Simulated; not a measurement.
A periodic model of liquid or glassy (it is in mid-quench) Si$_{40}$O$_{20}$: The frame is taken from the quench, at a set temperature of 1440 K (mean kinetic temperature of the ramp that ends there 1559 K), run with the CHGNet potential and a short-range wall. O atoms were pushed apart under 1.9 Å during the dynamics, to hinder bonds among them. The volume is set by the preparation, not predicted. It is a model cell: composition and starting density were chosen by hand, and all elements were melted together. Formal charges leave 120 electrons over. Levels lie close to the Fermi energy in this frame, and no moments were tried. The stretch lasted under a few ps.

```
OSi2
1.0
   10.28502     0.00000     0.00000
    0.00000    10.28502     0.00000
    0.00000     0.00000    10.28502
Si O
40 20
Direct
  0.79310   0.92064   0.67247
  0.75811   0.70940   0.22412
  0.97545   0.90173   0.19401
  0.69401   0.93850   0.16792
  0.26002   0.06689   0.56393
  0.59048   0.22642   0.75251
  0.74466   0.70269   0.91090
  0.03181   0.54842   0.56049
  0.72652   0.93342   0.92647
  0.22284   0.63781   0.58113
  0.66124   0.32897   0.30710
  0.73130   0.62807   0.63920
  0.59849   0.31631   0.97587
  0.85382   0.84330   0.39352
  0.09376   0.61741   0.93688
  0.48068   0.67417   0.18982
  0.45357   0.88606   0.62031
  0.24449   0.70016   0.29562
  0.92349   0.37455   0.37163
  0.11836   0.47071   0.24705
  0.97630   0.02142   0.98438
  0.29450   0.23939   0.08958
  0.25141   0.87980   0.94365
  0.66926   0.91270   0.45905
  0.40824   0.17237   0.87537
  0.44862   0.90710   0.07998
  0.74781   0.48792   0.99145
  0.18066   0.86597   0.17789
  0.28603   0.02361   0.31238
  0.30512   0.78841   0.73539
  0.42238   0.47701   0.97141
  0.53371   0.00614   0.87106
  0.49884   0.50552   0.47553
  0.80640   0.25525   0.66196
  0.92243   0.43044   0.86316
  0.93537   0.72782   0.03064
  0.37921   0.70265   0.46047
  0.99614   0.22658   0.10087
  0.29555   0.41073   0.69966
  0.51646   0.95946   0.29639
  0.81625   0.09116   0.65268
  0.14304   0.21614   0.06342
  0.00414   0.34486   0.23195
  0.33525   0.26544   0.74857
  0.65560   0.50821   0.54704
  0.06907   0.46033   0.93114
  0.31925   0.48514   0.84257
  0.13442   0.97858   0.90192
  0.27614   0.17391   0.25592
  0.55227   0.44721   0.32957
  0.78342   0.43350   0.31916
  0.31483   0.42063   0.08562
  0.88811   0.55238   0.60326
  0.05546   0.45572   0.41786
  0.92273   0.29870   0.77579
  0.42684   0.45188   0.60631
  0.87893   0.28585   0.50026
  0.15109   0.41030   0.64914
  0.45439   0.59626   0.05009
  0.17733   0.97554   0.46134
```

The numbers are results of PBE, scalar-relativistic without spin-orbit coupling (plane waves to 420 eV, PAW), not measurements. Sampling: the zone centre alone; Fermi-Dirac width 0.1 eV; no spin polarisation. One k-point is coarse where levels lie close to the Fermi energy, as here: forces can move by some tenths of an eV/Å on a denser mesh.

**Question.** What static pressure (without the ions' kinetic part) does the frame have on this sampling and cutoff?

**Answer.** 1.31 GPa

**Question.** Predict the force on each atom.

**Answer.** 
```
atom     Fx     Fy     Fz
----  -----  -----  -----
Si1    0.04   1.95  -0.95
Si2   -0.49  -0.18  -0.80
Si3   -2.16   0.44  -0.43
Si4    1.12  -0.04  -0.74
Si5    0.47  -0.97   0.48
Si6    1.55   0.46   0.31
Si7   -0.14  -0.38  -0.75
Si8    3.36  -1.18   0.31
Si9    1.91  -0.44   0.29
Si10  -0.78   1.92   2.21
Si11  -0.87  -0.54  -0.71
Si12  -0.12  -0.72  -1.29
Si13  -0.66   0.46  -0.69
Si14   2.35  -0.81  -0.79
Si15   2.16   1.24  -0.32
Si16  -0.06   1.38  -0.41
Si17   0.97   0.95  -0.55
Si18  -0.08  -1.99  -0.38
Si19  -3.68  -2.10   2.31
Si20   2.67   2.82  -0.89
Si21   0.79  -1.62  -0.88
Si22   1.85   1.62   1.06
Si23   0.21  -0.76   0.73
Si24  -2.37   0.54   1.73
Si25  -2.94   3.14   0.38
Si26  -0.04  -0.53  -1.04
Si27  -0.10   0.13   0.01
Si28   1.91   0.65  -1.22
Si29  -0.36  -0.59   0.37
Si30  -1.47  -0.99   0.92
Si31  -2.30  -5.35  -2.19
Si32  -0.47  -1.42  -1.30
Si33   2.58   1.45   0.22
Si34   1.72  -1.46  -1.36
Si35   0.23  -0.14   1.24
Si36  -1.32   0.69   1.76
Si37   3.07   1.15  -0.48
Si38  -3.56  -0.19  -0.41
Si39   2.52   0.37   1.64
Si40  -1.24   0.38   1.40
O41    0.07  -0.96   0.59
O42    0.46   0.27  -1.11
O43   -0.25  -1.35   0.25
O44    0.20  -2.48   1.04
O45   -0.70   1.57   0.71
O46   -0.99  -1.74  -0.85
O47    1.15   0.98   0.22
O48   -2.39   1.09   0.42
O49    0.64   1.10  -1.24
O50   -2.36  -0.28   1.50
O51    2.69   0.21   0.10
O52   -0.65  -4.14   0.40
O53   -1.82   0.22   0.65
O54   -1.25   0.88   0.45
O55   -0.59  -0.19  -1.14
O56   -1.37  -1.73   0.16
O57    0.34   0.41   0.03
O58   -2.37   0.91  -1.16
O59    1.87   4.63   1.76
O60    1.04   1.25  -1.54
```
(forces in eV/Å)
